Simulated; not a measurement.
Fault energy of cubic Ge on sliding a {111} glide plane along <110>

Cell of 6 layers at fixed height, atoms free along the normal alone. Materials are held in the type named, stable or not.

All values below come from PBE (plane waves to 420 eV, PAW). No spin–orbit coupling; PBE gaps are too small against experiment.

```json
[
 {"slide (a/2<110>)": "0.1", "γ (mJ/m²)": "727"},
 {"slide (a/2<110>)": "0.2", "γ (mJ/m²)": "2018"},
 {"slide (a/2<110>)": "0.3", "γ (mJ/m²)": "2920"},
 {"slide (a/2<110>)": "0.4", "γ (mJ/m²)": "3367"}
]
```
